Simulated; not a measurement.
ZnTe, alloy series

Start from ZnTe in the zinc blende structure (space group F-43m, No. 216; a = 6.1134 Å).

The other end (x = 1) is CdTe in the zinc blende structure (space group F-43m, No. 216): 35.25 Å³/atom, gap 1.17 eV.

Cd replaces a fraction x of Zn; each row is one arrangement (x, atoms in the cell, starting space group or random), fully relaxed.

Computed with r2SCAN (PAW, no spin-orbit coupling).

Notes on the quantities. deviation of the volume from the linear: Vegard-type) interpolation.

```csv
case,band gap,deviation of the volume from the linear,mixing energy
base,1.79 eV,–,–
"x(Cd) = 0.25, 8 atoms, Cm",1.49 eV,-0.3 %,+11 meV/atom
"x(Cd) = 0.25, 8 atoms, R3m",1.40 eV,-0.2 %,+16 meV/atom
"x(Cd) = 0.333, 6 atoms, P3m1",1.34 eV,-0.3 %,+19 meV/atom
```

Each cell is one ordered arrangement of few atoms, which overstates ordering effects compared with a random alloy. With Te present, leaving out spin-orbit coupling can change the band edges. No phonon test of stability was made.
